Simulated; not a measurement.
# Unnamed-code run on FeIr (R3m, 2 atoms in the cell): self-consistent single point

Method of the run: PBEsol, default PAW files made with PBE (plane waves; the unnamed code).

This input was run:

Unnamed-code input:
```yaml
# FeIr
crystal:
  lattice:
    - [1.351633, 0.780366, 4.228528]
    - [-1.351633, 0.780366, 4.228528]
    - [0.000000, -1.560731, 4.228528]
  atoms:
    - { symbol: Fe, position: [0.003941, 0.003941, 0.003941], spin: 4.0 }
    - { symbol: Ir, position: [0.500000, 0.500000, 0.500000], spin: 1.0 }
basis:
  ecutwfc: 420.0
kpoints:
  mp_grid: { grid: [14, 14, 14] }
hamiltonian:
  xc: pbesol
  pseudopotentials: { kind: paw }
magnetization:
  spin_polarized: true
scf:
  occupations: { method: gaussian, width: 0.1 }
output:
  forces: true
  eigenvalues: true
  stress: true
```

Output, abridged:

```
WARN dft: RAYON_NUM_THREADS=1 ignored (pool sized by the plan → 1); use --threads N
basis.fft_grid_basis auto: the FFT boxes are laid along the combinations [[1, 0, -1], [0, 1, -1], [0, 0, 1]] of the cell's own vectors, 2.703, 2.703 and 4.507 …
Pseudopotentials: kind: paw
Pseudopotential: Fe, paw, valence charge 16
Pseudopotential: Ir, paw, valence charge 17
Crystal: 2 atoms, lattice volume = 26.761 Å³
Basis set: ecut = 420 eV, 537 PW (Γ), FFT grids on a1−a3, a2−a3, a3, exchange–correlation on 40×40×64 points (8 copies of the dense FFT grid, shifted against one another)
Bands: 23, of which v1, the nominal top of the filled ones, is band 17 counted from 1 (16 counted from 0)
Symmetry: 6 space group operations
Space group: R3m (ITA 160), of the structure as read, at distance tolerance 3.0e-5 Å
Magnetic group: BNS 160.65 (UNI 1295), of the structure as read, at distance tolerance 3.0e-5 Å
k-points: 288 of 2744 (time reversal used)
PAW frozen core: Fe, regenerated for the run's functional, and the local potential with it
PAW frozen core: Ir, regenerated for the run's functional, and the local potential with it
Initial density: superposition of atomic densities (chi_scale 0.1, normalization cell)
Starting moments: Σ|m| = 5 μB on 2 of 2 sites
Initial wavefunctions: pseudopotential atomic-orbital guess
Eigensolver: davidson
Functional: x = pbesol(κ = 0.804, μ = 0.12345679012345678), c = pbesol(β = 0.046)
SCF iter   1: F=—  HF=-16248.268020 eV  |F-HF|=—  |Δ(HF+E_count)|=         —  Δρ=1.32e-1 (↑1.32e-1 ↓7.00e-2)  dr2=1.49e0  dr2_m=2.30e0  M=2.573 μB ∫|m|=2.635 μB  β_m=0.30  ethr=3.10e-3  ⟨swp⟩=4.3  Hψ=48867  notcnv=0
Mixer restart at iter 1: flushing history
all-band conjugate gradients solve this SCF's bands
preconditioner: auto → none
SCF iter   2: F=—  HF=-16247.600273 eV  |F-HF|=—  |Δ(HF+E_count)|=   6.68e-1  Δρ=7.16e-2 (↑7.16e-2 ↓5.27e-2)  dr2=5.19e-1  dr2_m=8.63e-1  M=2.660 μB ∫|m|=2.733 μB  β_m=0.50  ethr=3.10e-3  ⟨swp⟩=2.0  Hψ=20528  notcnv=0  defer=850
SCF iter   3: F=—  HF=-16247.903608 eV  |F-HF|=—  |Δ(HF+E_count)|=   3.03e-1  Δρ=5.19e-2 (↑5.19e-2 ↓2.30e-2)  dr2=1.60e0  dr2_m=9.75e-2  M=2.673 μB ∫|m|=2.757 μB  β_m=0.37  ethr=1.57e-3  ⟨swp⟩=3.5  Hψ=25789  notcnv=0  defer=859
SCF iter   4: F=—  HF=-16247.731449 eV  |F-HF|=—  |Δ(HF+E_count)|=   1.72e-1  Δρ=1.20e-2 (↑7.62e-3 ↓1.20e-2)  dr2=1.03e-2  dr2_m=2.13e-2  M=2.658 μB ∫|m|=2.754 μB  β_m=0.47  ethr=1.57e-3  ⟨swp⟩=2.5  Hψ=24252  notcnv=0  defer=844
SCF iter   5: F=—  HF=-16247.815177 eV  |F-HF|=—  |Δ(HF+E_count)|=   8.37e-2  Δρ=3.00e-3 (↑1.49e-3 ↓3.00e-3)  dr2=3.20e-3  dr2_m=5.89e-4  M=2.613 μB ∫|m|=2.718 μB  β_m=0.65  ethr=3.13e-5  ⟨swp⟩=2.0  Hψ=28786  notcnv=0  defer=837
SCF iter   6: F=—  HF=-16247.820881 eV  |F-HF|=—  |Δ(HF+E_count)|=   5.70e-3  Δρ=2.04e-3 (↑8.37e-4 ↓2.04e-3)  dr2=3.18e-3  dr2_m=1.94e-4  M=2.609 μB ∫|m|=2.713 μB  β_m=0.59  ethr=9.69e-6  ⟨swp⟩=2.0  Hψ=17975  notcnv=0  defer=837
SCF iter   7: F=—  HF=-16247.820780 eV  |F-HF|=—  |Δ(HF+E_count)|=   1.01e-4  Δρ=8.60e-4 (↑6.68e-4 ↓8.60e-4)  dr2=1.61e-4  dr2_m=1.31e-4  M=2.605 μB ∫|m|=2.708 μB  β_m=0.55  ethr=9.64e-6  ⟨swp⟩=2.0  Hψ=17856  notcnv=0  defer=837
SCF iter   8: F=—  HF=-16247.820690 eV  |F-HF|=—  |Δ(HF+E_count)|=   8.91e-5  Δρ=4.22e-4 (↑4.22e-4 ↓1.43e-4)  dr2=5.77e-5  dr2_m=7.02e-6  M=2.603 μB ∫|m|=2.706 μB  β_m=0.68  ethr=4.87e-7  ⟨swp⟩=2.0  Hψ=17957  notcnv=0  defer=837
SCF iter   9: F=—  HF=-16247.820742 eV  |F-HF|=—  |Δ(HF+E_count)|=   5.14e-5  Δρ=9.45e-5 (↑4.08e-5 ↓9.45e-5)  dr2=8.47e-7  dr2_m=1.05e-6  M=2.605 μB ∫|m|=2.707 μB  β_m=0.80  ethr=1.75e-7  ⟨swp⟩=2.2  Hψ=18873  notcnv=0  defer=837
SCF iter  10: F=—  HF=-16247.820742 eV  |F-HF|=—  |Δ(HF+E_count)|=   9.02e-8  Δρ=4.99e-5 (↑4.99e-5 ↓2.98e-5)  dr2=1.27e-6  dr2_m=2.88e-8  M=2.604 μB ∫|m|=2.707 μB  β_m=0.69  ethr=2.57e-9  ⟨swp⟩=2.1  Hψ=21037  notcnv=0  defer=837
SCF iter  11: F=—  HF=-16247.820742 eV  |F-HF|=—  |Δ(HF+E_count)|=   2.57e-8  Δρ=1.66e-5 (↑9.51e-6 ↓1.66e-5)  dr2=1.84e-7  dr2_m=5.10e-9  M=2.605 μB ∫|m|=2.707 μB  β_m=0.72  ethr=2.57e-9  ⟨swp⟩=2.1  Hψ=16699  notcnv=0  defer=837
SCF iter  12: F=—  HF=-16247.820742 eV  |F-HF|=—  |Δ(HF+E_count)|=   1.64e-8  Δρ=4.15e-6 (↑1.42e-6 ↓4.15e-6)  dr2=9.34e-9  dr2_m=7.38e-10  M=2.605 μB ∫|m|=2.707 μB  β_m=0.82  ethr=5.58e-10  ⟨swp⟩=1.9  Hψ=14992  notcnv=0  defer=837
SCF iter  13: F=-16247.820742 eV  HF=-16247.820742 eV  |F-HF|=8.02e-10  |Δ(HF+E_count)|=   2.03e-9  Δρ=1.08e-6 (↑9.55e-7 ↓1.08e-6)  dr2=9.34e-10  dr2_m=1.30e-11  M=2.605 μB ∫|m|=2.707 μB  ethr=2.83e-11  ⟨swp⟩=5.4  Hψ=45872  notcnv=0
SCF 1 converged in 13 iterations: F = -16247.820742 eV  dr2 = 9.34e-10
SCF converged after 13 iterations
Magnetization: 2.6046 μB (17.8023 up, 15.1977 down)
Absolute magnetization: 2.7077 μB (∫|ρ↑−ρ↓|, with the PAW one-centre terms)
Spin contamination: 0.1090 ħ² per cell (⟨S²⟩ above its minimum at these occupations)
Per-site moments (μB) at R_I (Å): [(2.4909256617447606, 1.0674981514537016), (0.1317485685568314, 1.0674981514537016)]
Free energy (F): -16247.820742 eV
Harris-Foulkes:  -16247.820742 eV  (|F-HF|=8.02e-10)
Internal energy: -16247.809087 eV  (E = F + TS)
E sigma→0 (E₀):  -16247.814914 eV
Entropy (-TS):   -0.011655 eV (-5.828 meV/atom)
Fermi energy:    21.166565 eV
--- Per-component energies (eV) ---
  E_band       = -327.627995
  E_kinetic    = 969.597561
  E_local      = -3269.177444  (includes V_loc(G=0)·N_el)
  E_nonlocal   = 297.811538
  E_hartree    = 1328.050917
  E_xc         = -382.332095
  E_vxc        = -449.422971  (∫ρ·V_xc dr)
  E_paw        = -10424.122187  (= ΣΔE_a)
  E_vpaw       = -532.541434  (= ΣTr[D̂ρ^β])
  E_aug_tail   = 0.000925  (compensation charges beyond the density's cutoff)
  E_ewald      = -4768.082789
  E_core_change = 0.444486  (= ΣΔE_core)
  E_smearing   = -0.011655  (= −TS)
  E_closure    = 0.000000  (closes the sum)
  Σ components = -16247.820742   (vs F -16247.820742, Δ=0.00e0)
--- Forces (eV/Å), atoms counted from 1 ---
  atom   1  Fe    -0.00000000    -0.00000002    -0.41356967
  atom   2  Ir     0.00000000     0.00000002     0.41357113
  max |Σ_I F_I| component: 1.46e-6 eV/Å
--- Stress (GPa, compression-positive) ---
      -13.369926       0.000000       0.000000
        0.000000     -13.369926       0.000000
        0.000000       0.000000      -6.499052
  P = ⅓ Tr σ = -11.0796 GPa (-110.796 kbar)
  The stress holds the Pulay correction. Without it, at fixed plane waves, as pw.x and ABINIT print it: P = -11.1517 GPa
--- Band table (eV; the first three rows and the last of 576) ---
  k-point 0 ↑: bands = ["-71.3678", "-66.9875", "-33.2448", "-33.0418", "-33.0418", "-28.1040", "-27.9552", "-27.9552", "11.2598", "14.7382", "17.5534", "17.5534", "18.3543", "18.3543", "18.5656", "19.7078", "19.7078", "21.1155", "21.6418", [...]
  k-point 1 ↑: bands = ["-71.3655", "-66.9866", "-33.2433", "-33.0494", "-33.0437", "-28.1006", "-27.9874", "-27.9629", "11.4606", "14.8781", "17.4338", "17.6877", "18.2495", "18.4071", "18.6113", "19.6107", "19.7390", "20.1862", "21.5747", [...]
  k-point 2 ↑: bands = ["-71.3590", "-66.9839", "-33.2390", "-33.0705", "-33.0489", "-28.0910", "-28.0769", "-27.9845", "12.0350", "15.2664", "17.1364", "17.9211", "18.0480", "18.5647", "18.7303", "19.1696", "19.5384", "19.8573", "21.3880", [...]
  k-point 287 ↓: bands = ["-71.2839", "-64.1433", "-30.4978", "-30.2315", "-30.2315", "-28.0227", "-27.8528", "-27.8528", "12.5658", "15.2698", "17.5523", "18.0788", "18.0788", "20.2308", "20.7261", "20.7261", "21.1449", "21.1449", "22.0154", [...]
```

The run converged in 13 iterations.

The starting cell comes from a database of computed structures (which also holds hypothetical and non-ambient phases and stackings), without a prior relaxation at this level. Its lattice was rescaled by up to half a per cent. One atom was moved a little off its site on purpose. Spin-orbit coupling is off. With one magnetic atom in the cell only a parallel order is possible. With a pressure of about -11 GPa the cell is away from its equilibrium volume at this level. The unnamed code's pressure includes its estimate of the finite-basis (Pulay) stress.

Cost on one core of a shared machine: roughly 40 s.
